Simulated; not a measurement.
Hf_Si in metastable alpha cristobalite (start: the Si site; 96-site cell, 2×2×2 shifted sampling), O-rich (Δμ(Si) = -8.35 eV, Δμ(Hf) = -10.48 eV, bounded by HfSiO4 (I4_1/amd); only phases computed here count, gases as isolated molecules at 0 K). Computed with PBE, PAW (plane waves to 420 eV). In charge state 0 (not spin-polarised) the formation energy is 1.15 eV. The crystal has 2.18 × 10^22 Si sites per cm³. Reference phases: hcp Hf, silicon.

Estimate the equilibrium concentration at 1300 K in the dilute limit, leaving out vibrational entropy and degeneracy. Take the alpha form as kept, though real cristobalite turns into its beta form well below this temperature.

kT = 0.1120 eV; c = N exp(−E_f / kT) = 2.18 × 10^22 × exp(−10.3) ≈ 8 × 10^17 cm^-3. An error of 0.2 eV in E_f moves this by a factor of 6.
